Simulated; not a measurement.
A computed series for ZnGeAs2: response to strain

Start from ZnGeAs2 in the chalcopyrite structure (space group I-42d, No. 122; a = 5.655 Å, c = 11.187 Å).

Strains are applied to the cell and any free atomic positions relax.

Method: Kohn–Sham DFT with the PBEsol functional, run with PAW and 420 eV plane waves, no spin-orbit coupling.

Notes on the quantities. energy relative to the base: free energy F; pressure: mean of the normal stresses, compression positive.

```json
[
 {"change": "base", "shortest interatomic distance": "2.436 Å", "energy relative to the base": "0 meV/atom", "pressure": "0.01 GPa", "width of the top valence band": "1.50 eV"},
 {"change": "isotropic strain −2.25 %", "shortest interatomic distance": "2.377 Å", "energy relative to the base": "+24 meV/atom", "pressure": "5.47 GPa", "width of the top valence band": "1.67 eV"},
 {"change": "isotropic strain −1.50 %", "shortest interatomic distance": "2.396 Å", "energy relative to the base": "+10 meV/atom", "pressure": "3.45 GPa", "width of the top valence band": "1.61 eV"},
 {"change": "isotropic strain −0.75 %", "shortest interatomic distance": "2.416 Å", "energy relative to the base": "+2.5 meV/atom", "pressure": "1.63 GPa", "width of the top valence band": "1.55 eV"}
]
```

The levels and masses belong to the bands next to the band gap. No phonon test of stability was made.
